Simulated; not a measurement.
```xyz
32
Lattice="18.5000 0.0000 0.0000 0.0000 17.5000 0.0000 0.0000 0.0000 9.5268" Properties=species:S:1:pos:R:3 pbc="T T T"
Ga     6.8282     8.7500     3.0688
P      7.0212     8.7500     5.4993
Ga     8.0164     6.7360     6.2517
P      8.1139     6.9051     8.6816
Ga     8.0164    10.7640     6.2517
P      8.1139    10.5949     8.6816
Ga     9.1790     8.7500     0.2621
P      9.1794     8.7500     2.5616
Ga    10.3551     6.7140     3.0688
P     10.2583     6.8811     5.4994
Ga    10.3551    10.7860     3.0688
P     10.2583    10.6189     5.4994
Ga    11.5048     8.7500     6.2517
P     11.3094     8.7500     8.6816
H      6.1913     7.3796     2.6476
H      6.1913    10.1204     2.6476
H      5.7095     8.7500     6.0546
H      7.2577     5.4215     5.8944
H      6.8156     6.8003     9.2497
H      8.6722     5.7283     9.2499
H      7.2577    12.0785     5.8944
H      6.8156    10.6997     9.2497
H      8.6722    11.7717     9.2499
H      9.4873     5.4769     2.6476
H     11.8605     6.8475     2.6480
H     10.9141     5.7453     6.0547
H      9.4873    12.0231     2.6476
H     11.8605    10.6525     2.6480
H     10.9141    11.7547     6.0547
H     13.0226     8.7500     5.8946
H     12.0493     7.6781     9.2499
H     12.0493     9.8219     9.2499
```

Levels: PBE (plane waves to 420 eV, PAW); PBE with spin-orbit coupling; r2SCAN (plane waves to 500 eV, PAW). Unmarked values and the geometry are of the first. Mesh 1×1×4. No spin polarisation. One-dimensional cell, images about 11 Å apart. A model structure. Symmetry and one short period hold its shape; lower forms weren't sought. Buckling under compression is shut out by symmetry and the short period.

Q: Say what this body is, and give its properties.

A: H-capped GaP nanowire along [111], 14 atoms a period besides the caps. An idealised model, cut from the bulk lattice.
```
Quantity                                                                                        Value
---------------------------------------------------------  ------------------------------------------
largest distance between nuclei across the axis                                                7.31 Å
energy over the bulk GaP and H2 molecule                        +323 meV per atom other than the caps
PBE gap                                                    3.68 eV, indirect, from Γ to the zone edge
electron mass along the axis (PBE)                                                             1.2 mₑ
hole mass along the axis (PBE)                                                                0.59 mₑ
valence and conduction edges under the vacuum level (PBE)                            6.01 and 2.33 eV
PBE+SOC gap at this geometry                                                                  3.68 eV
r2SCAN gap at this geometry                                                                   4.06 eV
axial stiffness dF/dε                                                                           15 nN
```
